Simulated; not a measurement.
Sc on the 1x1 (100) surface of rock-salt TiN (cut with top plane N + Ti), one in a 2x2 cell, energies for each (36.1 Å²). Energies are against an atom of hcp Sc, without zero-point or thermal terms; each row is named by its start.

Host crystal: rock-salt TiN, a metal or without a clear band gap (PBE).

All values below come from PBE (plane waves to 420 eV, PAW).

Set-up: 33 atoms, 6.5 Å thick at the start under the adsorbate (thin: gaps and levels are the slab's own); mesh 5x5x1; 0.1 eV smearing; dipole correction on; 16 atoms held, the rest relaxed; each run with such symmetry as its start has; no spin, no spin-orbit, no U, no dispersion correction.

A negative adsorption energy means that the adsorbate is more stable on the surface than in its reference. Starts that drift may end in the same place. Heights count from the host atoms within 0.3 Å of the top one.

```tsv
starting site	E_ads (eV)	height (Å)	nearest host atom (Å)	bonded to	Δ work function (eV)	lateral drift (Å)
top N	1.63	2.11	N 2.00	N + 4 Ti	-0.19	0.0
top Ti	3.24	?	Ti 2.69	Ti	?	0.0
hollow N-N-Ti-Ti	?	1.87	N 2.24	2 N + 2 Ti	0.04	0.0
bridge N-Ti (span 2.1 Å)	1.63	2.11	N 2.00	N + 4 Ti	-0.19	1.0
```

Task: What belongs in the gaps?

Result: 
- top Ti, height (Å): 2.61
- top Ti, Δ work function (eV): 0.51
- hollow N-N-Ti-Ti, E_ads (eV): 1.80
